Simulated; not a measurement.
HfC: biaxial strain +2.00 %, plane normal [001], relaxed out of plane

The parent structure is HfC in the rock salt structure (space group Fm-3m, No. 225; a = 4.651 Å; relaxed with 0.1 eV smearing). Axes: x, y, z lie along the cube axes.

It is then changed as follows: biaxial strain +2.00 %, plane normal [001], relaxed out of plane (Cartesian); in-plane vectors clamped, the third vector and the atoms free.

All numbers come from PBE (PAW; 420 eV plane waves; spin-orbit coupling left out). Γ-centred 21×21×21 mesh, Fermi–Dirac width 0.1 eV.

| quantity | base | changed | shift |
|---|---|---|---|
| space group | Fm-3m (No. 225) | I4/mmm (No. 139) | – |
| energy relative to the base (free energy F) | 0 meV/atom | +16 meV/atom | +16 meV/atom |
| band gap | zero | zero | – |
| out-of-plane strain | – | -0.78 % | – |
| ratio −ε⊥/ε∥ | – | 0.39 | – |
| mean in-plane stress (compression positive) | – | -9.9 GPa | – |

Cost of the whole job for the changed cell (relaxation, final SCF and bands): roughly 100 core-seconds.

No phonon test of stability was made. The final runs are not spin-polarised.
